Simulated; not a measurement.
wurtzite GaAs, (0001) cell, strained to GaP -1.0% (GaAs held in this type, which need not be the stable form; held in plane at the lattice of GaP strained by -1 %): strain -5.11 and -5.11 % in plane, +1.99 % along the normal after relaxing.

```
CELL_PARAMETERS angstrom
      3.84278     0.00000     0.00000
     -1.92139     3.32794     0.00000
      0.00000     0.00000     6.80666
ATOMIC_POSITIONS crystal
  Ga 0.33333 0.66667 0.00618
  As 0.33333 0.66667 0.36982
  Ga 0.66667 0.33333 0.50618
  As 0.66667 0.33333 0.86982
```

Levels used, each named beside its values: PBE (plane waves to 420 eV, PAW); HSE06 (plane waves to 420 eV, PAW); HSE06 with spin-orbit coupling (plane waves to 420 eV, PAW). Geometries and values that name no level are of the first. Values not marked SOC have no spin–orbit coupling; PBE gaps are too small against experiment. Its k-point mesh 6×6×3, Fermi–Dirac width 0.01 eV. HSE06 ran on meshes of its own (6×6×3); its edges and gaps are taken over the mesh and over extra points off it, mostly where PBE has its edges.

All levels ran on one geometry.

```
level       mesh  gap (eV)  valence edge over the mean potential (eV)  conduction edge (eV)
---------  -----  --------  -----------------------------------------  --------------------
HSE06      6×6×3      1.07                                       2.15                  3.22
HSE06+SOC  6×6×3      0.95                                       2.28                  3.23
```
